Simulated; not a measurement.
A periodic model of amorphous In9Ga9Zn9O33N2:

```
CELL_PARAMETERS angstrom
      9.11532     0.00126    -0.15413
      0.00126     9.35713    -0.03754
     -0.15413    -0.03754     9.13106
ATOMIC_POSITIONS crystal
  In 0.45988 0.59271 0.35740
  In 0.47758 0.13522 0.58860
  In 0.77013 0.85840 0.49483
  In 0.82857 0.69229 0.11171
  In 0.06300 0.69099 0.45466
  In 0.95464 0.04908 0.25251
  In 0.80933 0.44747 0.36574
  In 0.53598 0.84134 0.98140
  In 0.32965 0.16827 0.15963
  Ga 0.80421 0.21729 0.61423
  Ga 0.65525 0.14422 0.20574
  Ga 0.18442 0.77595 0.13661
  Ga 0.92442 0.51146 0.70456
  Ga 0.52840 0.45630 0.08424
  Ga 0.11066 0.25392 0.80846
  Ga 0.40991 0.80182 0.64756
  Ga 0.09934 0.29544 0.45020
  Ga 0.13051 0.98931 0.59718
  Zn 0.47520 0.18955 0.86374
  Zn 0.26096 0.59530 0.80416
  Zn 0.14071 0.45392 0.15953
  Zn 0.62375 0.51686 0.77034
  Zn 0.82538 0.35839 0.99402
  Zn 0.22674 0.94841 0.89424
  Zn 0.44537 0.92315 0.34425
  Zn 0.83262 0.04603 0.89160
  Zn 0.95687 0.78092 0.83785
  O  0.20458 0.63634 0.27825
  O  0.89141 0.22537 0.42893
  O  0.83039 0.67544 0.35113
  O  0.90534 0.70588 0.64209
  O  0.04175 0.97144 0.77920
  O  0.74313 0.41633 0.60629
  O  0.48522 0.13395 0.34527
  O  0.01927 0.47125 0.50416
  O  0.22806 0.71207 0.62040
  O  0.41937 0.93633 0.80510
  O  0.76583 0.85276 0.93667
  O  0.31913 0.96520 0.52553
  O  0.83194 0.16015 0.08102
  O  0.16648 0.73807 0.93604
  O  0.47275 0.65814 0.79475
  O  0.58673 0.65042 0.10977
  O  0.71847 0.03947 0.63750
  O  0.82177 0.54850 0.88136
  O  0.64749 0.35212 0.22529
  O  0.15140 0.19107 0.61591
  O  0.33651 0.39769 0.11653
  O  0.73157 0.97299 0.28886
  O  0.93367 0.47693 0.15615
  O  0.00092 0.85631 0.14124
  O  0.24662 0.16231 0.93004
  O  0.52733 0.08847 0.04810
  O  0.90175 0.23605 0.80335
  O  0.34511 0.89930 0.15050
  O  0.10777 0.45173 0.80644
  O  0.58889 0.36483 0.91600
  O  0.00514 0.92106 0.45057
  O  0.54352 0.79269 0.49080
  O  0.13248 0.21030 0.26678
  N  0.33240 0.42394 0.51135
  N  0.38448 0.40037 0.62489
```

Level of theory: PBE, scalar-relativistic without spin-orbit coupling (plane waves to 420 eV, PAW). Geometry: relaxed at the zone centre alone. Pressure and energy of the neutral PBE cell: sampling: a 2×2×2 Γ-centred mesh; Fermi-Dirac width 0.02 eV; no spin polarisation.

A CHGNet melt-quench gave the starting glass, which DFT then relaxed. O and N atoms were pushed apart under 1.9 Å during the dynamics, to hinder bonds among them, yet the two N atoms ended bonded to each other. The hot cell started wider than the set density and was brought back towards it in steps. It is the lowest in DFT energy of 2 quenches. It is a model cell: composition and starting density were chosen by hand, and all elements were melted together. No dispersion term was used. Its density started from a set value of 5.98 and ended at 5.98 g/cm³. Cooling (nominally 260 K/ps over its main leg) ran many orders faster than in experiment, which tends to leave more defects and strain. A cell of this size samples the disorder only roughly. The volume was held where the preparation left it and the shape relaxed. Cycles of charging lowered its energy after that relaxation.

**Question.** Give the pressure and the spacing of the highest filled and lowest empty levels.

**Answer.** 
```yaml
Pressure on a 2×2×2 Γ-centred mesh: 4.55 GPa
Largest force and stress component on that mesh (the relaxation ran on the zone centre alone): 0.24 eV/Å and 5.2 GPa
Gap on a 2×2×2 Γ-centred mesh (PBE): none (the bands overlap by 0.38 eV)
```

**Question.** At PBE and the zone centre, how localised are the states just below and above the Fermi level (participation number: the atoms over which a state spreads)?

**Answer.** The highest filled state is spread over 21.5 atoms' worth, largest on N62, with weights by element (charge in smoothed Voronoi cells) O 0.38, N 0.22, In 0.22. The lowest empty state is spread over 10.1 atoms' worth, largest on N61, with weights by element (charge in smoothed Voronoi cells) N 0.42, O 0.30, In 0.13.

On the 2×2×2 mesh the levels at the Fermi energy are partly filled, while the zone centre alone shows a gap of 1.32 eV. A closed spacing in one fast-quenched cell at PBE doesn't show the material to be a metal.

Neighbours within In-In 3.12 Å, In-Ga 2.90 Å, In-Zn 2.90 Å, In-O 2.86 Å, In-N 2.56 Å, Ga-Ga 2.68 Å, Ga-Zn 2.68 Å, Ga-O 2.26 Å, Ga-N 2.32 Å, Zn-Zn 2.68 Å, Zn-O 2.36 Å, Zn-N 2.32 Å, O-O 1.58 Å, O-N 1.64 Å, N-N 1.70 Å count as bonded. Two cations that share two anions don't count as bonded, nor two that share one unless they lie closer than In-In 3.04 Å, In-Ga 2.82 Å, In-Zn 2.82 Å, Ga-Ga 2.61 Å, Ga-Zn 2.61 Å, Zn-Zn 2.61 Å.

Ahead of the cycles of charging, a PBE run at the zone centre alone, started with 1 μB on atoms that lack a bond or may hold spare charge lost its moments; other starts weren't tried.
